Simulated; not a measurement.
Cu: response to strain

The reference is Cu in the fcc (Cu type) structure (space group Fm-3m, No. 225; a = 3.5768 Å; relaxed with 0.1 eV smearing). Axes: x, y, z lie along the cube axes.

Strains are applied to the cell and any free atomic positions relax; under biaxial strain the out-of-plane vector relaxes too.

The values are results of r2SCAN (PAW; 500 eV plane waves; no SOC), not measurements.

Candidates:
(a) biaxial strain +2.08 %, plane normal [111], relaxed out of plane
(b) biaxial strain +2.50 %, plane normal [111], relaxed out of plane
(c) biaxial strain +0.83 %, plane normal [111], relaxed out of plane
(d) biaxial strain +1.67 %, plane normal [111], relaxed out of plane
(e) biaxial strain +0.42 %, plane normal [111], relaxed out of plane

Notes on the quantities. energy relative to the base: free energy F.

### Question
Order them by energy relative to the base, highest first.

### Answer
(b) biaxial strain +2.50 %, plane normal [111], relaxed out of plane (+13 meV/atom), (a) biaxial strain +2.08 %, plane normal [111], relaxed out of plane (+8.9 meV/atom), (d) biaxial strain +1.67 %, plane normal [111], relaxed out of plane (+5.8 meV/atom), (c) biaxial strain +0.83 %, plane normal [111], relaxed out of plane (+1.5 meV/atom), (e) biaxial strain +0.42 %, plane normal [111], relaxed out of plane (+0.4 meV/atom)

No phonon test of stability was made. All final runs are without spin polarisation.
